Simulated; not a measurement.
Take C in the diamond structure (space group Fd-3m, No. 227; a = 3.572 Å) as the base. Axes: x, y, z lie along the cube axes.

Level of theory: PBE, PAW, cutoff 420 eV, without spin-orbit coupling.

Perturbation: tensor shear ε_xy = +1.14 % (engineering shear γ = 0.0228), atoms relaxed at fixed cell.

### Question
Predict the stress tensor and what it implies for the stiffness.

### Answer
Stress of the strained cell less that of the base (GPa, compression positive):
```
   0.35  -12.72    0.00
 -12.72    0.35    0.00
   0.00    0.00    0.03
```

Then −Δσ/γ with γ = 2ε = 0.0228 gives relaxed-ion elastic constants: C66 ≈ 558 GPa.

As a check, the harmonic strain energy −½ V₀ Δσ:ε is 5.2 meV/atom; the computed energy rise is 5.2 meV/atom.

No phonon test of stability was made.
